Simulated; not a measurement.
**(V,W)N: VWN₂**

A 16-atom cell of (V,W)N started in the rock salt structure, site fractions V 0.500, W 0.500, short-range order -0.17 in the first shell of the mixed sites (0 is random, a negative value favours unlike neighbours), space group Cm at the end.

The mixing enthalpy is taken against the end members in the rock salt type (which need not be the stable form of WN), relaxed in the same cell and mesh, with VN and WN held in the symmetric form, which may not be a minimum.

Method: PBE (plane waves to 420 eV, PAW). No spin–orbit coupling; the runs are not spin-polarised; with elements this heavy it can move edges by tenths of an eV. Its k-point mesh 5×5×5, Fermi–Dirac width 0.05 eV.

| Quantity | Result |
|---|---|
| volume per atom | 9.59 Å³ |
| N–W bonds | 2.155 Å on average, from 2.087 to 2.236 (24) |
| N–V bonds | 2.137 Å on average, from 2.059 to 2.290 (24) |
| mixing enthalpy per site of the mixed sublattice | -378 meV |
| departure of the mean lattice parameter from Vegard's line | +0.3 % |

```
CELL_PARAMETERS angstrom
      0.10460     4.13529     4.31796
      4.40427     0.00000     4.42254
      4.29967     4.13529     0.10458
ATOMIC_POSITIONS crystal
  W  0.98576 0.98093 0.01424
  V  0.94841 0.01568 0.54938
  V  0.05402 0.48514 0.94598
  W  0.01352 0.52338 0.48076
  W  0.51924 0.01767 0.98648
  W  0.54285 0.98572 0.45715
  V  0.45062 0.51347 0.05159
  V  0.48173 0.47928 0.51827
  N  0.23596 0.25166 0.25483
  N  0.25328 0.21390 0.74672
  N  0.25577 0.78275 0.25161
  N  0.25764 0.75339 0.74236
  N  0.75609 0.25999 0.24391
  N  0.74839 0.29013 0.74423
  N  0.75155 0.70445 0.24845
  N  0.74517 0.74245 0.76404
```
